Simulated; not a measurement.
# Ca on the Hf site (Ca_Hf) (monoclinic HfO2 host)

Level of theory: PBE, PAW (plane waves to 420 eV). A supercell of 96 sites (2×2×2 repeats of a cell of 12 atoms) was used; the energies come from a 2×2×2 shifted sampling of its zone. Site at the start: the Hf site. Charged cells carry a point-charge image correction with potential alignment at far atoms. Dielectric constants: PBE linear response of the host. Host gap at this level: 4.04 eV. Finite-size and sampling errors can reach tenths of an eV here. PBE underestimates the host's gap, which shifts levels and can delocalise carriers. Spin–orbit coupling is left out, which matters for these heavy elements. Each state is the lowest found from its start.

Formation energies E_f are given with the Fermi level at the valence-band maximum. Chemical conditions: Hf-rich (Δμ(Hf) = 0.00 eV, Δμ(Ca) = -0.70 eV, bounded by rock-salt CaO; only phases computed here count, gases as isolated molecules at 0 K); O-rich (Δμ(Hf) = -10.38 eV, Δμ(Ca) = -5.89 eV, bounded by rock-salt CaO; only phases computed here count, gases as isolated molecules at 0 K). Reference phases: Ca: fcc Ca, Hf: hcp Hf.

Charges with a result: +1, 0, −1, −2. Others weren't obtained, and one of them could lie lower, also by skipping a charge.

```
charge         moment (μB)  point group  largest move off a lattice site (Å)  image correction with alignment (eV)  E_f, Hf-rich (eV)  E_f, O-rich (eV)
------  ------------------  -----------  -----------------------------------  ------------------------------------  -----------------  ----------------
+1*                    1.0           C1                                 0.18                                     –                  –                 –
0†      not spin-polarised            –                                 0.18                                  0.00               7.22              2.03
−1†                    1.0            –                                 0.18                                  0.32                  –                 –
−2      not spin-polarised           C1                                 0.18                                  0.75               7.38              2.18
```

* At this level the carrier isn't localised at the defect: at charge +1 holes occupy the valence band. Such a state is shallow or no state of the defect, and this cell gives it no level.

† Not settled in this cell, so no level is given: charge 0: a level filled in part, carriers not clearly localised, level within 0.1 eV of a band edge or past it; charge −1: carriers not clearly localised.

Point groups are those of the whole cell at tolerances of 0.03 and 0.1 Å ("near" where only the looser one holds); none is given for unsettled states.

Flagged in the runs: a host whose relaxation on this sampling wasn't shown to rest, a strain field that reaches the edge of the cell.

All states together cost roughly 12 core-hours.
